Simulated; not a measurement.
TiSi2, element substitutions

The reference is TiSi$_{2}$ (space group Fddd, No. 70).

```
TiSi2
1.0
    0.00000     4.09011     4.24993
    2.38008     0.00000     4.24993
    2.38008     4.09011     0.00000
Si Ti
4 2
Direct
  0.66372   0.33628   0.66372
  0.33628   0.66372   0.33628
  0.58628   0.91372   0.58628
  0.91372   0.58628   0.91372
  0.00000   0.00000   0.00000
  0.25000   0.25000   0.25000
```

Each row replaces one element on all its sites; cell and atoms are relaxed.

Level of theory: DFT with PBEsol, PAW potentials and a 420 eV plane-wave cutoff, spin-orbit coupling left out.

```csv
change,density,shortest interatomic distance
base,4.18 g/cm³,2.517 Å
Si → C,4.71 g/cm³,1.510 Å
Si → Ru,9.79 g/cm³,2.539 Å
Ti → Ca,2.66 g/cm³,2.322 Å
```

No phonon test of stability was made. As relaxed here, TiC2, TiRu2 and CaSi2 are hypothetical phases, not in the database extracts checked. The final runs are not spin-polarised. TiC2 changed shape or symmetry markedly on relaxing and may have left the parent's structure type.
